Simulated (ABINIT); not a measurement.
## A short convergence ladder for Nb (Im-3m, 1 atom in the cell)

```yaml
crystal:
  lattice:
    - [-1.65825, 1.65825, 1.65825]
    - [1.65825, -1.65825, 1.65825]
    - [1.65825, 1.65825, -1.65825]
  atoms:
    - { symbol: Nb, position: [0.00000, 0.00000, 0.00000] }
```

Base method: PBE, norm-conserving pseudopotentials (PseudoDojo nc-sr-05 PBE standard) (plane waves; ABINIT).

Base settings: pseudos = [Nb.upf]; ecut = 1116 eV; occopt = 3; tsmear = 0.1 eV; ngkpt = 8 8 8; nshiftk = 1; shiftk = 0 0 0; potentials = PseudoDojo nc-sr-05 PBE standard; nband = 12; kptopt = 1.

The count of work is k-points × plane waves × bands × iterations; it is no time. 

**The size of a vacancy's supercell**

On Nb (Im-3m, 2 atoms in the cell), and larger cells.

Steps: 2 x 1 x 1 supercell, one Nb atom taken out, nothing relaxed; 2 x 2 x 1 supercell, one Nb atom taken out, nothing relaxed; and so on, with the mesh thinned in proportion.

Only quantities that move along the ladder and can be compared are tabulated.

| atoms | unrelaxed vacancy energy (eV) | count of work / last |
|---|---|---|
| 2 | 2.314 | 0.40 |
| 4 | 2.830 | 0.69 |
| 8 | 3.077 | 1.0 |

Smallest size that holds the unrelaxed vacancy energy within 0.1 eV: not settled: the last two steps still differ by 0.25 eV, over half the tolerance, so the ladder does not show it.

On the base run: the starting cell has typed, rounded lattice constants, without a prior relaxation at this level. Its lattice was rescaled by up to half a per cent. Spin polarisation is off.

Left out of this page: 1 run of the series stopped by limits of time or memory.
